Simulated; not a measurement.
Start of a relaxation of (Si,Ge,Sn) alloy cell Sn3Ge3Si2 (diamond start), prepared with a machine-learned potential:

```yaml
crystal:
  lattice:
    - [-6.03011, 6.01084, 6.03011]
    - [5.99019, -6.01871, 5.99806]
    - [6.02756, 6.01618, -6.03799]
  atoms:
    - { symbol: Ge, position: [0.98291, 0.22886, 0.75981] }
    - { symbol: Sn, position: [0.96212, 0.47410, 0.49143] }
    - { symbol: Si, position: [0.00794, 0.77305, 0.25101] }
    - { symbol: Si, position: [0.21539, 0.98382, 0.70732] }
    - { symbol: Ge, position: [0.02770, 0.99155, 0.98875] }
    - { symbol: Sn, position: [0.25896, 0.24788, 0.50470] }
    - { symbol: Si, position: [0.27638, 0.51134, 0.25575] }
    - { symbol: Ge, position: [0.49915, 0.72156, 0.70795] }
    - { symbol: Sn, position: [0.20404, 0.71335, 0.99132] }
    - { symbol: Si, position: [0.49627, 0.99042, 0.51273] }
    - { symbol: Sn, position: [0.51148, 0.29523, 0.28853] }
    - { symbol: Ge, position: [0.75499, 0.50974, 0.76406] }
    - { symbol: Sn, position: [0.51400, 0.55410, 0.00319] }
    - { symbol: Si, position: [0.75558, 0.75675, 0.51528] }
    - { symbol: Sn, position: [0.76390, 0.99030, 0.26365] }
    - { symbol: Sn, position: [0.75130, 0.25616, 0.98515] }
    - { symbol: Ge, position: [0.23296, 0.46607, 0.99779] }
    - { symbol: Sn, position: [0.27731, 0.77448, 0.75574] }
    - { symbol: Ge, position: [0.25240, 0.98710, 0.48998] }
    - { symbol: Sn, position: [0.45909, 0.23173, 0.96719] }
    - { symbol: Ge, position: [0.22034, 0.25704, 0.24115] }
    - { symbol: Si, position: [0.51519, 0.50585, 0.74114] }
    - { symbol: Ge, position: [0.51211, 0.75342, 0.48527] }
    - { symbol: Sn, position: [0.76096, 0.98088, 0.98092] }
    - { symbol: Sn, position: [0.48571, 0.98959, 0.25861] }
    - { symbol: Ge, position: [0.73663, 0.24617, 0.71540] }
    - { symbol: Si, position: [0.76053, 0.54271, 0.54569] }
    - { symbol: Si, position: [0.97415, 0.75186, 0.00599] }
    - { symbol: Ge, position: [0.78312, 0.73976, 0.28815] }
    - { symbol: Ge, position: [0.99561, 0.98961, 0.73983] }
    - { symbol: Ge, position: [0.01746, 0.25270, 0.54266] }
    - { symbol: Sn, position: [0.03434, 0.53284, 0.25389] }
```

Level of theory: PBE (plane waves to 420 eV, PAW). Spin–orbit coupling is left out. Its k-point mesh 3×3×3, Fermi–Dirac width 0.01 eV.

Held fixed: nothing of the cell; free forces relaxed under 0.03 eV/Å.

What does it relax into, and how much energy is released?

The energy falls by 1.620 eV, and the end has space group P1.

```yaml
crystal:
  lattice:
    - [-6.02055, 6.02200, 6.01812]
    - [6.01471, -6.01700, 6.00730]
    - [6.01015, 6.00660, -6.01316]
  atoms:
    - { symbol: Ge, position: [0.99344, 0.24054, 0.75279] }
    - { symbol: Sn, position: [0.98198, 0.49290, 0.49910] }
    - { symbol: Si, position: [0.00519, 0.76459, 0.24979] }
    - { symbol: Si, position: [0.22764, 0.99077, 0.72539] }
    - { symbol: Ge, position: [0.01378, 0.99433, 0.99252] }
    - { symbol: Sn, position: [0.25726, 0.25345, 0.50481] }
    - { symbol: Si, position: [0.26369, 0.50332, 0.25051] }
    - { symbol: Ge, position: [0.50275, 0.73365, 0.72703] }
    - { symbol: Sn, position: [0.22669, 0.73538, 0.00137] }
    - { symbol: Si, position: [0.49772, 0.99279, 0.51563] }
    - { symbol: Sn, position: [0.50182, 0.27020, 0.26882] }
    - { symbol: Ge, position: [0.75068, 0.51115, 0.75468] }
    - { symbol: Sn, position: [0.50336, 0.51893, 0.99785] }
    - { symbol: Si, position: [0.75448, 0.75131, 0.50634] }
    - { symbol: Sn, position: [0.76379, 0.99552, 0.26702] }
    - { symbol: Sn, position: [0.75034, 0.24880, 0.98226] }
    - { symbol: Ge, position: [0.23663, 0.48466, 0.00116] }
    - { symbol: Sn, position: [0.26055, 0.75980, 0.75033] }
    - { symbol: Ge, position: [0.25009, 0.98906, 0.49650] }
    - { symbol: Sn, position: [0.47831, 0.23768, 0.97913] }
    - { symbol: Ge, position: [0.23611, 0.25502, 0.24144] }
    - { symbol: Si, position: [0.51190, 0.51044, 0.74574] }
    - { symbol: Ge, position: [0.50760, 0.74732, 0.49100] }
    - { symbol: Sn, position: [0.75639, 0.98454, 0.98715] }
    - { symbol: Sn, position: [0.49670, 0.99893, 0.27114] }
    - { symbol: Ge, position: [0.74275, 0.24721, 0.72849] }
    - { symbol: Si, position: [0.75016, 0.52571, 0.52186] }
    - { symbol: Si, position: [0.98529, 0.75273, 0.00520] }
    - { symbol: Ge, position: [0.77158, 0.74661, 0.27282] }
    - { symbol: Ge, position: [0.99473, 0.98996, 0.73985] }
    - { symbol: Ge, position: [0.00878, 0.25448, 0.52331] }
    - { symbol: Sn, position: [0.01778, 0.51822, 0.24901] }
```
